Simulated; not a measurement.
Consider the following.

```xyz
3
Lattice="-1.9992 1.9992 4.0060 1.9992 -1.9992 4.0060 1.9992 1.9992 -4.0060" Properties=species:S:1:pos:R:3 pbc="T T T"
As     0.0000     1.9992     2.0030
As     1.9992     0.0000     2.0030
As     0.0000     0.0000     4.0060
```

Computed with r2SCAN, rigid bands (plane waves, PAW, scalar-relativistic). Condition of this run: functional r2SCAN on the same cell. How the cell was made: cell and atoms relaxed with PBEsol.

Q: For narrow interconnects the product ρ₀λ of bulk resistivity and mean free path ranks metals, the lower the better. What is it here?

A: 10.1 (x), 10.1 (y), 6.6 (z) ×10⁻¹⁶ Ω·m².

Q: And the Drude plasma energy and the root-mean-square Fermi velocity at 300 K?

A: 7.8 (x), 7.8 (y), 8.3 (z) eV; 1.0e6 m/s.

A metal at this level (no band gap); rigid bands, thermally averaged at 300 K, both spins. Spin-orbit coupling is left out. τ is one relaxation time for all states; the product of resistivity and mean free path takes one path for all states instead.

As (I4/mmm) is not the form stable at room temperature and pressure; it is a metastable, high-pressure, high- or low-temperature or hypothetical form.
